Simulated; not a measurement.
Response to strain in V2O5

The reference is V$_{2}$O$_{5}$ (space group Pmmn, No. 59; a = 3.537 Å, b = 11.515 Å, c = 4.365 Å; layered, stacked along the Cartesian z axis). Axes: x, y, z lie along a, b, c of the conventional cell.

Strains are applied to the cell and any free atomic positions relax; under biaxial strain the out-of-plane vector relaxes too; under stress the whole cell relaxes.

Level of theory: plane-wave PAW DFT at the PBEsol level (unnamed code 420 eV), no SOC.

```csv
variant,shortest interatomic distance,gap character,band gap,width of the top valence band
base,1.578 Å,"indirect, U → Γ",1.82 eV,0.65 eV
"biaxial strain −3.76 %, plane normal [001], relaxed out of plane",1.576 Å,"indirect, Z–U (62 % along) → Γ",2.01 eV,0.37 eV
isotropic strain +2.38 %,1.576 Å,"indirect, U → Γ",1.79 eV,0.55 eV
"uniaxial stress, 5 GPa compression along x",1.579 Å,(withheld),(withheld),(withheld)
```

**Question.** Some entries are withheld; estimate them.

**Answer.** 
- uniaxial stress, 5 GPa compression along x, gap character: indirect, R → Γ
- uniaxial stress, 5 GPa compression along x, band gap: 1.98 eV
- uniaxial stress, 5 GPa compression along x, width of the top valence band: 0.61 eV

Stability under load was not tested beyond the relaxation. Seeded moments were not kept for the base. The final runs are not spin-polarised. No dispersion term is included in the PBEsol runs.
